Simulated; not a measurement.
Model: Si(111) 1x1 surface, 6 top atoms, 3 bilayers, bottom bilayer H-capped and fixed, every top atom capped by H; cell 11.5 x 6.6 Å; two neighbouring H replaced by OH; about 9 Å thick over its heavy atoms, 18 atoms held. The numbers are results of PBE-D3(BJ) (plane waves to 420 eV, PAW), not measurements. k mesh 1 x 2 x 1. The slab states were run without spin polarisation. No Hubbard U. Slab thickness, cell and mesh are as stated and are not converged limits. Energies are static: no zero-point or thermal part. Relaxed states are local minima reached from one prepared geometry each.

End state of this step: H2O attacks the fragment of TiCl4 (twice exchanged) and HCl forms. Atoms near the product:

```
atom    x (Å)   y (Å)   z (Å)
------  -----  ------  ------
H(14)   0.009   0.065  11.048
H(29)   3.850  -0.089  10.937
O(48)   2.379   3.446  11.122
Ti(a0)  3.828   3.335  12.198
Cl(a2)  0.553   1.284  13.609
Cl(a4)  3.960   5.129  13.551
O(c0)   3.636   1.810  13.162
H(c1)   1.850   1.455  13.479
H(c2)   4.039   0.922  13.192
```

Problem. What energy does it take to move HCl into the gas, one a cell, with the surface relaxed behind it, and what are its closest contacts before it leaves?

Solution. 0.29 eV. Hydrogen-bond contacts: H(c1)...O(c0) 1.85 Å.
